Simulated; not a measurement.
## Worked sum: reaction energy

This concerns the reaction energy. Reaction: 2 SnO (P4/nmm) → SnO2 (rutile) + Sn (grey tin). Negative: the products are lower in energy.

SnO2 (rutile, P4₂/mnm), 6 atoms in the cell. Conventional cell: a = 4.7935 Å, b = 4.7935 Å, c = 3.2300 Å, α = 90.00°, β = 90.00°, γ = 90.00°.

Sn (grey tin, Fd-3m), 2 atoms in the cell. Conventional cell: a = b = c = 6.576 Å, α = β = γ = 90.00°.

SnO (P4/nmm), 4 atoms in the cell; metallic (partly filled levels) with PBE. Conventional cell: a = b = 3.836 Å, c = 4.758 Å, α = β = γ = 90.00°.

Method: PAW, neutral cells at 0 K with nuclei at rest, on structures from PBE+D3(BJ). The program runs with its PAW set soft_1. Other levels take these structures. The lattices are those relaxed with PBE+D3(BJ), so at other levels the solids can be strained. A dispersion term (D3(BJ), or D4 for r2SCAN) was computed beside these levels and is taken off wherever the name lacks it. Spin-orbit coupling is left out.

Total energies of the cells in eV, at zero smearing width. They compare only within one column; the weights balance every element.

```json
[
 {"cell": "SnO2 (rutile)", "atoms": "6", "weight": "+1", "PBE": "-14318.14027"},
 {"cell": "Sn (grey tin)", "atoms": "2", "weight": "+1", "PBE": "-12048.56703"},
 {"cell": "SnO (P4/nmm)", "atoms": "4", "weight": "−2", "PBE": "-13183.54051"}
]
```

PBE: (-14318.14027) + (-12048.56703) − 2 × (-13183.54051) = 0.374 eV; dividing by 2 gives 0.19 eV.

What follows from the PBE value: Per mole of the reaction as written, 0.187 eV × 96.485 = 18.0 kJ.
